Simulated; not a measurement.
Take ZnCu2SnS4 (space group I-4, No. 82; a = 5.4683 Å, c = 10.9348 Å) as the base. Axes: x, y, z lie along a, b, c of the conventional cell.

All numbers come from DFT with PBE, PAW potentials and a 420 eV plane-wave cutoff, no SOC.

Strains are applied to the cell and any free atomic positions relax; under biaxial strain the out-of-plane vector relaxes too.

One change was made to it. Results:

The pressure (mean of the normal stresses, compression positive) goes from zero to 1.0 GPa; the energy rises by 7.6 meV/atom; the shortest interatomic distance shrinks by 1.4 pm (231.7 pm → 230.3 pm).

Q: Which of these changes matches the shifts?
A) strain tensor (xx, yy, zz, yz, xz, xy) = (+0.41, −2.42, +0.54, −2.21, +0.17, +0.12) %
B) uniaxial strain ε_zz = +5.63 %
C) uniaxial strain ε_zz = +1.45 %
D) biaxial strain +0.88 %, plane normal [001], relaxed out of plane

A: A, strain tensor (xx, yy, zz, yz, xz, xy) = (+0.41, −2.42, +0.54, −2.21, +0.17, +0.12) %. For comparison, the energy relative to the base in the other runs: uniaxial strain ε_zz = +1.45 % gives +1.2 meV/atom; uniaxial strain ε_zz = +5.63 % gives +18 meV/atom; biaxial strain +0.88 %, plane normal [001], relaxed out of plane gives +0.8 meV/atom.

A case with no gap was solved on a k-mesh chosen for an insulator, which is coarse for it. No phonon test of stability was made. The final runs are not spin-polarised. Gaps under 0.05 eV, about the width of the smearing, are given as zero.
